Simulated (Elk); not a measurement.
A self-consistent single point of a (001) slab of Bi (cut from a parent of space group no. 166; 6 atoms in the cell) with Elk

Level of theory: Elk with PBE, all-electron FP-LAPW, Elk's shipped species files, APW+lo basis with extra local orbitals.

This input was run:

```
tasks
  0

xctype
  20

rgkmax
  7.5

gmaxvr
  16.0

nxlo
  2

lorbcnd
  .true.

lmaxi
  2

swidth
  0.00367493

maxscl
  100

scale
  8.469280765

avec
    1.0000000000   -0.0000000193    0.0000000000
   -0.4999999833    0.8660254134    0.0000000000
    0.0000000000    0.0000000000    5.6905891394

atoms
  1
  'Bi.in'
  6
  0.6666666667  0.3333333333  0.3136790000    0.0 0.0 0.0
  0.0000000000  0.0000000000  0.3763010000    0.0 0.0 0.0
  0.3333333333  0.6666666667  0.4686870000    0.0 0.0 0.0
  0.6666666667  0.3333333333  0.5313130000    0.0 0.0 0.0
  0.0000000000  0.0000000000  0.6236990000    0.0 0.0 0.0
  0.3333333333  0.6666666667  0.6863210000    0.0 0.0 0.0

ngridk
  5 5 1
```

Log, with long lists cut:

```
│ Elk code version 10.2.4 │

All units are atomic (Hartree, Bohr, etc.)

│ Ground-state run starting from atomic densities │

Lattice vectors :
   8.469280765     -0.1634571188E-06   0.000000000
  -4.234640241       7.334612376       0.000000000
   0.000000000       0.000000000       48.19519714

Unit cell volume      :    2993.832189
Brillouin zone volume :   0.8285374656E-01

Muffin-tin inner radius fraction :   0.1000000000E-01

Nuclei treated as point charges

Species :    1 (Bi)
 parameters loaded from : Bi.in
 name : bismuth
 nuclear charge    :   -83.00000000
 electronic charge :    83.00000000
 atomic mass :    380947.9282
 muffin-tin radius :    2.800000000
 number of radial points in muffin-tin :    697
 atomic positions (lattice), magnetic fields (Cartesian) :
   1 :   0.16666667  0.33333333  0.31367900    0.00000000  0.00000000  0.00000000
   2 :   0.50000000  0.00000000  0.37630100    0.00000000  0.00000000  0.00000000
   3 :  -0.16666667 -0.33333333  0.46868700    0.00000000  0.00000000  0.00000000
   4 :   0.16666667  0.33333333 -0.46868700    0.00000000  0.00000000  0.00000000
   5 :   0.50000000  0.00000000 -0.37630100    0.00000000  0.00000000  0.00000000
   6 :  -0.16666667 -0.33333333 -0.31367900    0.00000000  0.00000000  0.00000000

Total number of atoms per unit cell :    6

Spin treatment :
 spin-unpolarised

Number of Bravais lattice symmetries :   24
Number of crystal symmetries         :   12
Crystal has inversion symmetry
Real symmetric eigensolver will be used

k-point grid :      5     5     1
k-point offset :    0.000000000       0.000000000       0.000000000
k-point set is reduced with full crystal symmetry group
Total number of k-points :        5

Muffin-tin radius times maximum |G+k| :    7.500000000
 using average radius
Maximum |G+k| for APW functions       :    2.678571429
Maximum (1/2)|G+k|²                   :    3.587372449
Maximum |G| for potential and density :    16.00000000
 potential will be trimmed for |G| > 2 gkmax
Constant for pseudocharge density :   11
Radial integration step length :    4

G-vector grid sizes :     45    45   250
Number of G-vectors :   207245

Maximum angular momentum used for
 APW functions                      :    8
 outer part of muffin-tin           :    6
 inner part of muffin-tin           :    2

Total nuclear charge    :   -498.0000000
Total core charge       :    408.0000000
Total valence charge    :    90.00000000
Total excess charge     :    0.000000000
Total electronic charge :    498.0000000

Effective Wigner radius, rₛ :    1.127984592

Number of empty states         :   24
Total number of valence states :   69
Total number of core states    :  408

Conduction state local-orbitals added automatically
Total number of local-orbitals :  480

Exchange-correlation functional :     20     0     0
 Perdew-Burke-Ernzerhof, Phys. Rev. Lett. 77, 3865 (1996)
 gradient requirement :    1
 generalised gradient approximation (GGA)

Smearing type :    3
 Fermi-Dirac
Smearing width :   0.3674930000E-02
Effective electronic temperature (K) :    1160.451112

Mixing type :    3
 Broyden mixing, J. Phys. A: Math. Gen. 17, L317 (1984)

Kohn-Sham potential initialised from atomic data
│ Self-consistent loop started │
│ Loop number : 1 │
 total energy                :     -129544.255186
│ Loop number : 2 │
 total energy                :     -129541.591563
RMS change in Kohn-Sham potential (target) :   0.1703761440     (  0.1000000000E-05)
Absolute change in total energy (target)   :    2.663622707     (  0.1000000000E-03)
│ Loop number : 3 │
 total energy                :     -129544.164231
RMS change in Kohn-Sham potential (target) :   0.1706669800     (  0.1000000000E-05)
Absolute change in total energy (target)   :    1.906762084     (  0.1000000000E-03)
│ Loop number : 4 │
 total energy                :     -129541.162078
RMS change in Kohn-Sham potential (target) :   0.1585673514     (  0.1000000000E-05)
Absolute change in total energy (target)   :    2.525461980     (  0.1000000000E-03)
│ Loop number : 5 │
 total energy                :     -129515.007222
RMS change in Kohn-Sham potential (target) :   0.7967481992E-01 (  0.1000000000E-05)
Absolute change in total energy (target)   :    26.78622186     (  0.1000000000E-03)
   [... lines left out ...]
Absolute change in total energy (target)   :   0.8002663861E-02 (  0.1000000000E-03)
│ Loop number : 15 │
 total energy                :     -129490.181857
RMS change in Kohn-Sham potential (target) :   0.1585701605E-05 (  0.1000000000E-05)
Absolute change in total energy (target)   :   0.3396877917E-02 (  0.1000000000E-03)
│ Loop number : 16 │
 total energy                :     -129490.181603
RMS change in Kohn-Sham potential (target) :   0.7698357129E-06 (  0.1000000000E-05)
Absolute change in total energy (target)   :   0.5958536640E-03 (  0.1000000000E-03)
│ Loop number : 17 │
 total energy                :     -129490.181717
RMS change in Kohn-Sham potential (target) :   0.2861451316E-06 (  0.1000000000E-05)
Absolute change in total energy (target)   :   0.2623890905E-03 (  0.1000000000E-03)
│ Loop number : 18 │
 total energy                :     -129490.181569
RMS change in Kohn-Sham potential (target) :   0.8196564906E-07 (  0.1000000000E-05)
Absolute change in total energy (target)   :   0.8237051952E-04 (  0.1000000000E-03)
Convergence targets achieved

│ Loop number : 19 │

Energies :
 Fermi                       :     0.159862958719E-01
 sum of eigenvalues          :     -80352.7321301
 electron kinetic            :      151476.539122
 core electron kinetic       :      150586.586398
 Coulomb                     :     -278573.546581
 Coulomb potential           :     -228697.774727
 nuclear-nuclear             :      21554.5801052
 electron-nuclear            :     -371558.478646
 Hartree                     :      71430.3519594
 Madelung                    :     -164224.659218
 xc potential                :     -3131.49652519
 exchange                    :     -2362.69405221
 correlation                 :     -30.4788063096
 electron entropic           :    -0.127045832425E-02
 total energy                :     -129490.181588

Density of states at Fermi energy :    24.33459197
 (states/Hartree/unit cell)

Estimated indirect band gap :   0.2149512846E-01
 from k-point      2 to k-point      3
Estimated direct band gap   :   0.2832672810E-01
 at k-point      2

Charges :
 core                        :    408.0000000
 valence                     :    90.00000000
 interstitial                :    10.64782806
 muffin-tins (core leakage)
  species :    1 (Bi)
   atom    1                 :    81.20661574     (  0.6822611255E-03)
   atom    2                 :    81.23462090     (  0.6836766637E-03)
   atom    3                 :    81.23484933     (  0.6838264607E-03)
   atom    4                 :    81.23484933     (  0.6838264607E-03)
   atom    5                 :    81.23462090     (  0.6836766637E-03)
   atom    6                 :    81.20661574     (  0.6822611255E-03)
 total in muffin-tins        :    487.3521719
 total calculated charge     :    497.9939378
 total charge                :    498.0000000
 error                       :   0.6062222349E-02

│ Self-consistent loop stopped │
```

The run converged in 19 iterations. The count includes the last loop, which Elk runs after its targets are met.

The starting cell has typed, rounded lattice constants, without a prior relaxation at this level. The slab is cut from that crystal, and its faces are unrelaxed. Its lattice was rescaled in the plane by a random factor within 2.5 % of one. Spin-orbit coupling is off. Values depend on the basis (sphere radii, cutoffs, local orbitals), which need not be converged. The log's line on a gap gives a spacing of levels on this mesh, which the program prints for metals too.

Cost on one core of a shared machine: roughly 70 s.
